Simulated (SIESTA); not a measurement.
Input and output of a self-consistent single point for HfC (I4mm, 2 atoms in the cell) (SIESTA).

Level of theory: LDA PW92, numerical atomic orbitals TZDP, PseudoDojo LDA standard norm-conserving potentials (rewritten from UPF to PSML) (SIESTA).

```
CELL_PARAMETERS angstrom
      0.00000     2.33160     2.33160
      2.33160     0.00000     2.33160
      2.33160     2.33160     0.00000
ATOMIC_POSITIONS crystal
  Hf 0.01072 0.01072 0.98928
  C  0.50000 0.50000 0.50000
```

Reference input (self-consistent single point, DFT, LDA PW92, numerical atomic orbitals DZP, PseudoDojo LDA standard norm-conserving potentials (rewritten from UPF to PSML)): XC.functional = LDA; XC.authors = PW92; potentials = PseudoDojo LDA standard; PAO.BasisSize = DZP; PAO.EnergyShift = 0.005 Ry; MeshCutoff = 400 Ry; kgrid.MonkhorstPack = 4 4 4; OccupationFunction = FD; ElectronicTemperature = 1160.45 K; MaxSCFIterations = 150; SCF.Mixer.Method = Pulay; SCF.Mixer.Weight = 0.25. This run's input differs from it in these lines:

```diff
@@ -24,3 +24,3 @@
 XC.authors                   PW92
-PAO.BasisSize                DZP
+PAO.BasisSize                TZDP
 PAO.EnergyShift              0.005 Ry
```

Output (repeated stretches shortened):

```
reinit: Reading from file input.fdf

reinit: System Name: HfC
reinit: System Label: siesta

POLgen: Polarization orbital for state 2p
Split-norm parameter is too small, (degenerate 2nd zeta):   0.150000
stopping program

Stopping Program from Node:    0
Stopping Program from Node:    0
```

The program stopped before any SCF iteration, while it was building the basis of carbon. TZDP asks for two polarization orbitals where DZP asks for one, and at a split norm of 0.15 the second zeta of the orbital that polarizes C 2p came out degenerate. The reference input with DZP ran and converged.

The starting cell has typed, rounded lattice constants, without a prior relaxation at this level. Its lattice was rescaled by up to half a per cent. One atom was moved a little off its site on purpose.
